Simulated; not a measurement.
```xyz
16
Lattice="8.6219 0.0000 0.0000 0.0000 7.4788 0.0000 0.0000 0.0000 7.0210" Properties=species:S:1:pos:R:3 pbc="T T T"
Cd    -0.0031     2.5038     0.0012
Mg     4.3119     2.4890    -0.0033
Cd     2.1585     6.2432     0.0012
Mg     6.4654     6.2284    -0.0033
Mg     2.1545     1.2504     3.5071
Cd     6.4695     1.2356     3.5117
Cd     4.3079     4.9750     3.5117
Mg     0.0010     4.9898     3.5071
Se     0.0479     2.5278     2.6871
Se     4.2642     2.4541     2.5948
Se     2.1075     6.2672     2.6871
Se     6.5131     6.1935     2.5948
Se     2.2021     1.2853     6.1053
Se     6.4185     1.2116     6.1976
Se     4.3589     4.9510     6.1976
Se    -0.0467     5.0247     6.1053
```

The mixing enthalpy is taken against the end members in the wurtzite type (which need not be the stable form of MgSe), relaxed in the same cell and mesh.

Calculation: PBE (plane waves to 420 eV, PAW). Spin–orbit coupling is left out; PBE gaps are too small against experiment. Its k-point mesh 3×4×4, Fermi–Dirac width 0.01 eV.

Task: Give the composition and order of this alloy cell, and its volume, bond lengths, mixing enthalpy and gap.

Result: A 16-atom cell of (Cd,Mg)Se started in the wurtzite structure, site fractions Cd 0.500, Mg 0.500, short-range order -0.33 among the nearest mixed sites of the first mixed sublattice (0 is random, a negative value favours unlike neighbours), space group Pna2_1 at the end, an ordered arrangement that its symmetry holds.
| Item | Result |
|---|---|
| volume per atom | 28.30 Å³ |
| Cd–Se bonds (within 1.22 times the sum of covalent radii) | 2.683 Å on average, from 2.681 to 2.686 (16) |
| Mg–Se bonds (within 1.22 times the sum of covalent radii) | 2.596 Å on average, from 2.595 to 2.599 (16) |
| mixing enthalpy per site of the mixed sublattice | 6 meV |
| departure of the mean lattice parameter from Vegard's line | under 0.15 %, inside the noise of the relaxations |
| PBE gap over the mesh and listed points off it | 1.55 eV |
